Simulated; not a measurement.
```yaml
crystal:
  lattice:
    - [20.50000, 0.00000, 0.00000]
    - [0.00000, 20.50000, 0.00000]
    - [0.00000, 0.00000, 5.07199]
  atoms:
    - { symbol: Al, position: [0.28038, 0.46456, 0.01794] }
    - { symbol: N, position: [0.27092, 0.45654, 0.36730] }
    - { symbol: Al, position: [0.28038, 0.53544, 0.51794] }
    - { symbol: N, position: [0.27092, 0.54346, 0.86730] }
    - { symbol: Al, position: [0.35950, 0.32753, 0.01794] }
    - { symbol: N, position: [0.34782, 0.32334, 0.36730] }
    - { symbol: Al, position: [0.34159, 0.40854, 0.49122] }
    - { symbol: N, position: [0.34446, 0.41020, 0.87190] }
    - { symbol: Al, position: [0.34159, 0.59146, 0.99122] }
    - { symbol: N, position: [0.34446, 0.58980, 0.37190] }
    - { symbol: Al, position: [0.35950, 0.67247, 0.51794] }
    - { symbol: N, position: [0.34782, 0.67666, 0.86730] }
    - { symbol: Al, position: [0.42088, 0.29209, 0.51794] }
    - { symbol: N, position: [0.42309, 0.27988, 0.86730] }
    - { symbol: Al, position: [0.42415, 0.45621, 0.99430] }
    - { symbol: N, position: [0.42261, 0.45532, 0.37609] }
    - { symbol: Al, position: [0.42415, 0.54379, 0.49430] }
    - { symbol: N, position: [0.42261, 0.54468, 0.87609] }
    - { symbol: Al, position: [0.42088, 0.70791, 0.01794] }
    - { symbol: N, position: [0.42309, 0.72012, 0.36730] }
    - { symbol: Al, position: [0.50000, 0.31708, 0.99122] }
    - { symbol: N, position: [0.50000, 0.32040, 0.37191] }
    - { symbol: Al, position: [0.50000, 0.41242, 0.49430] }
    - { symbol: N, position: [0.50000, 0.41064, 0.87609] }
    - { symbol: Al, position: [0.50000, 0.58758, 0.99430] }
    - { symbol: N, position: [0.50000, 0.58936, 0.37609] }
    - { symbol: Al, position: [0.50000, 0.68292, 0.49122] }
    - { symbol: N, position: [0.50000, 0.67960, 0.87191] }
    - { symbol: Al, position: [0.57912, 0.29209, 0.51794] }
    - { symbol: N, position: [0.57691, 0.27988, 0.86730] }
    - { symbol: Al, position: [0.57585, 0.45621, 0.99430] }
    - { symbol: N, position: [0.57739, 0.45532, 0.37609] }
    - { symbol: Al, position: [0.57585, 0.54379, 0.49430] }
    - { symbol: N, position: [0.57739, 0.54468, 0.87609] }
    - { symbol: Al, position: [0.57912, 0.70791, 0.01794] }
    - { symbol: N, position: [0.57691, 0.72012, 0.36730] }
    - { symbol: Al, position: [0.64050, 0.32753, 0.01794] }
    - { symbol: N, position: [0.65218, 0.32334, 0.36730] }
    - { symbol: Al, position: [0.65841, 0.40854, 0.49122] }
    - { symbol: N, position: [0.65554, 0.41020, 0.87190] }
    - { symbol: Al, position: [0.65841, 0.59146, 0.99122] }
    - { symbol: N, position: [0.65554, 0.58980, 0.37190] }
    - { symbol: Al, position: [0.64050, 0.67247, 0.51794] }
    - { symbol: N, position: [0.65218, 0.67666, 0.86730] }
    - { symbol: Al, position: [0.71962, 0.46456, 0.01794] }
    - { symbol: N, position: [0.72908, 0.45654, 0.36730] }
    - { symbol: Al, position: [0.71962, 0.53544, 0.51794] }
    - { symbol: N, position: [0.72908, 0.54346, 0.86730] }
```

The numbers are results of PBE (plane waves to 420 eV, PAW), not measurements. Mesh 1×1×6. No spin polarisation, so a magnetic state wasn't tested. It repeats along c; a and b span vacuum. An idealised model, cut from the bulk lattice. Symmetry and one short period hold its shape; lower forms weren't sought.

### Question
Tabulate the two highest filled and two lowest empty levels along the axis, from the valence top.

### Answer
```
k (2π/c)  v2 (eV)  v1 (eV)  c1 (eV)  c2 (eV)
--------  -------  -------  -------  -------
0.000        0.00     0.00     2.75     3.41
0.042        0.00     0.00     2.77     3.42
0.083       -0.01    -0.01     2.85     3.46
0.125       -0.01    -0.01     2.97     3.52
0.167       -0.03    -0.03     3.11     3.60
0.208       -0.04    -0.04     3.26     3.69
0.250       -0.06    -0.06     3.42     3.78
0.292       -0.07    -0.07     3.56     3.87
0.333       -0.09    -0.09     3.69     3.90
0.375       -0.11    -0.11     3.78     3.91
0.417       -0.12    -0.12     3.85     3.91
0.458       -0.13    -0.13     3.90     3.92
0.500       -0.13    -0.13     3.92     3.92
```
